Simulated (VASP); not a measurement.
CdI2: transverse stress against strain

CdI2 (1T layered, P-3m1, 35.257 Å³/atom and stress up to 0.26 GPa in the relaxed cell, c along z) under a strain ε along c (axis z), the other axes held. PBEsol in VASP (plane waves, PAW), 480 eV, 8×8×6 Γ-centred mesh, Gaussian smearing 0.05 eV; ions are relaxed, or left where forces stay under 0.02 eV/Å, within the symmetry of each cell. Stress is positive for a compressed cell.

Here s stands for strain and y for stress xx.

```
strain (%)  stress xx (GPa)
----------  ---------------
-3.00                     ?
-1.50                  0.27
-1.00                  0.23
-0.50                  0.19
0.00                   0.18
0.50                   0.13
1.00                   0.10
1.50                   0.08
```

Taking a straight line for y over the 7 complete rows: Means: s 0, y 0.169. About the means, the sum of products is -0.44500 and the sum of squares of s is 7.0000; the slope is their ratio. Least squares gives y = 0.169 - 0.0636·s. Residuals (row less fit): 0.006, -0.003, -0.011, 0.011, -0.007, -0.005, 0.006; standard error 0.009 (degrees of freedom: 5). The slope gives the elastic constant C13 = 6.4 ± 0.3 GPa (± standard error of the fit, which holds the terms cut off).

**Question.** What does the fit predict for y at s = -3.00, and how far is the calculated value from it?

**Answer.** y = 0.169 - 0.0636 × (-3.0) = 0.360 GPa. The calculation gives 0.43 GPa, 0.070 GPa above the prediction (20.0 % of the range of y in the table). The row lies outside the fitted rows, so this is an extrapolation. From the scatter of the fitted rows alone, a prediction at this place has a standard error of 0.014 GPa, so the miss is 5.0 times that.

A polynomial of degree 2 through the 12 other runs of the series gives 0.42 there, so most of the miss is curvature that the fit leaves out. Spin-orbit coupling is left out, which can shift these values for the heavy elements here. For CdI2: without a dispersion term in the relaxation, distances and binding between the weakly bound layers, chains or molecules are unreliable, and so is what depends on them. Rows are the converged runs of the series near zero and its far end, less any whose ions stayed unrelaxed beside relaxed ones; series whose fitted rows scatter by over a few per cent of the range, as at a crossing or softening among them, aren't shown in this form. Most that stay on the fit to the last digits aren't either.
